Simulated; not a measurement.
Take ZrIr in the CsCl type structure (space group Pm-3m, No. 221; a = 3.269 Å; relaxed with 0.1 eV smearing) as the base. Axes: x, y, z lie along the cube axes.

One thing is altered: the cell is stretched by 2.79 % along y with no lateral relaxation, atoms relaxed at fixed cell.

Levels (PAW): PBEsol (420 eV, no SOC); PBEsol+SOC (420 eV, spin-orbit coupling included).

The geometry is relaxed with PBEsol.

```
Quantity            Value
---------------  --------
PBEsol pressure  -5.4 GPa
```

Q: Predict the pressure from PBEsol+SOC.

A: The pressure increases by 0.2 GPa (-5.4 GPa → -5.2 GPa).

Single points use the geometry relaxed with PBEsol. The spin-orbit shifts are approximate. The cells carry an imposed strain or load. No phonon test of stability was made. The runs without spin-orbit coupling are not spin-polarised. An odd electron count without spin: ZrIr.
